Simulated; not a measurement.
Consider TaN (space group P-6m2, No. 187; a = 2.936 Å, c = 2.885 Å).

All numbers come from r2SCAN (PAW, spin-orbit coupling left out), earlier PAW set.

For the base:

| Quantity | Value |
|---|---|
| Shortest interatomic distance | 2.226 Å |
| Magnetic state | not spin-polarised |
| Largest site moment | 0.00 μB |

The change: Cr takes the place of Ta on all its sites, then cell and atoms are relaxed.

Predict the new shortest interatomic distance.

The shortest interatomic distance decreases by 0.216 Å (2.226 Å → 2.010 Å).

Predict the new magnetic state.

The magnetic state goes from not spin-polarised to ferromagnetic.

How does this affect the largest site moment?

The largest site moment goes from zero to 0.44 μB.

Other magnetic orders, which the real material may have, were not ruled out. Whether these cells are dynamically stable was not tested. For CrN in this form, whether it has been made was not checked. Seeded moments were not kept for Ta → Cr. Spin-polarised in the final run: CrN; the other runs are not. This is not the structure that TaN has at room temperature and ambient pressure.
